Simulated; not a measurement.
Consider this model of liquid or glassy (it is in mid-quench) In22WO36. The frame is taken from the quench, at a set temperature of 1035 K (mean kinetic temperature of the ramp that ends there 1175 K), run with the CHGNet potential and a short-range wall. O atoms were pushed apart under 1.9 Å during the dynamics, to hinder bonds among them. The volume is set by the preparation, not predicted. It is a model cell: composition and starting density were chosen by hand, and all elements were melted together. The stretch lasted under a few ps.

```
CELL_PARAMETERS angstrom
      9.39958     0.00000     0.00000
      0.00000     9.39958     0.00000
      0.00000     0.00000     9.39958
ATOMIC_POSITIONS crystal
  In 0.51133 0.89015 0.34339
  In 0.31233 0.82745 0.99176
  In 0.87489 0.29142 0.97627
  In 0.19521 0.16386 0.24041
  In 0.00697 0.71523 0.11314
  In 0.72091 0.58748 0.16466
  In 0.02409 0.88445 0.74150
  In 0.58066 0.36585 0.75012
  In 0.85775 0.93393 0.30866
  In 0.77528 0.57728 0.49044
  In 0.36939 0.71551 0.67923
  In 0.01453 0.44662 0.32593
  In 0.59567 0.27388 0.28561
  In 0.69151 0.06773 0.64874
  In 0.99418 0.20103 0.56291
  In 0.71590 0.70927 0.82916
  In 0.38379 0.07942 0.57740
  In 0.39740 0.48515 0.44835
  In 0.33762 0.45382 0.11548
  In 0.50736 0.12059 0.01701
  In 0.04659 0.56482 0.71781
  In 0.18604 0.79587 0.37267
  W  0.18799 0.22818 0.84960
  O  0.26379 0.52676 0.62400
  O  0.96331 0.42435 0.55849
  O  0.71117 0.19487 0.09407
  O  0.28152 0.02104 0.88394
  O  0.47837 0.28146 0.53030
  O  0.97730 0.68241 0.37005
  O  0.51721 0.47848 0.22636
  O  0.47164 0.72503 0.88536
  O  0.36355 0.34145 0.89240
  O  0.22756 0.39770 0.32196
  O  0.04546 0.91579 0.19475
  O  0.70321 0.76914 0.32510
  O  0.22720 0.66731 0.12586
  O  0.77916 0.75434 0.05784
  O  0.39436 0.23396 0.16843
  O  0.57227 0.57585 0.62804
  O  0.69994 0.47481 0.94184
  O  0.45317 0.94410 0.14931
  O  0.88482 0.67702 0.65583
  O  0.19994 0.84845 0.60052
  O  0.52539 0.15083 0.79639
  O  0.29044 0.02445 0.38388
  O  0.63849 0.07895 0.37950
  O  0.79189 0.25724 0.76212
  O  0.22480 0.20669 0.64304
  O  0.50252 0.89477 0.59576
  O  0.99510 0.16869 0.33423
  O  0.78531 0.42327 0.35053
  O  0.04849 0.37185 0.84908
  O  0.12448 0.18481 0.02559
  O  0.11254 0.73264 0.88001
  O  0.37190 0.70024 0.38028
  O  0.89348 0.98841 0.53228
  O  0.02508 0.10549 0.78559
  O  0.96956 0.46574 0.09123
  O  0.78187 0.90089 0.76867
```

These are PBE, scalar-relativistic without spin-orbit coupling (plane waves to 420 eV, PAW) values and carry that method's errors. Sampling: the zone centre alone; Fermi-Dirac width 0.1 eV; no spin polarisation.

Question: What static pressure (without the ions' kinetic part) does the frame have on this sampling and cutoff?

Answer: 0.45 GPa

Question: List the forces that the calculation returns.

Answer: 
```tsv
atom	Fx	Fy	Fz
In1	0.14	-0.79	1.72
In2	0.32	0.58	0.88
In3	-1.43	0.68	-0.25
In4	-0.26	-1.01	0.70
In5	-0.22	-1.37	-2.03
In6	-1.68	-2.68	0.20
In7	-1.23	1.38	-1.11
In8	0.13	0.95	0.53
In9	-0.51	1.46	1.58
In10	-0.51	2.46	2.14
In11	1.07	0.60	-0.05
In12	-0.51	-0.45	-0.17
In13	1.35	-0.73	0.75
In14	0.97	-1.39	0.21
In15	-0.20	-0.68	0.34
In16	-1.56	-1.45	1.16
In17	-0.58	-0.25	0.56
In18	-0.22	-0.21	0.87
In19	-1.62	0.64	-1.48
In20	0.25	-1.20	-1.14
In21	3.27	-2.47	0.20
In22	-1.77	1.56	0.59
W23	1.16	-1.03	-1.00
O24	-0.78	0.75	0.85
O25	0.47	-0.67	-0.65
O26	-0.40	-0.15	0.32
O27	0.37	1.24	-0.31
O28	1.27	1.30	-0.63
O29	0.89	-0.72	-1.22
O30	1.78	1.02	1.07
O31	0.36	-0.42	-1.08
O32	-1.99	-0.08	0.42
O33	0.06	-0.17	-0.87
O34	0.76	0.02	0.33
O35	-0.21	-0.92	0.85
O36	0.63	-0.75	0.46
O37	1.76	1.37	-1.74
O38	0.31	0.35	-0.10
O39	0.94	-0.89	-0.22
O40	-0.29	0.82	-0.72
O41	-0.79	-0.17	-2.97
O42	-1.78	1.19	0.66
O43	-0.65	-0.22	0.24
O44	0.50	-0.74	-0.94
O45	-0.02	-1.16	-0.43
O46	0.85	-0.65	0.64
O47	-0.84	-0.31	-1.45
O48	-1.22	0.98	1.40
O49	0.67	0.59	-0.58
O50	0.01	1.37	0.22
O51	-1.41	-0.69	-2.46
O52	1.61	0.35	-1.01
O53	-0.52	0.42	1.67
O54	-0.78	-0.16	-0.13
O55	1.77	-0.32	0.51
O56	-0.01	0.71	0.25
O57	0.01	-0.13	-0.32
O58	-0.23	1.02	1.98
O59	0.52	1.20	0.75
```
(forces in eV/Å)
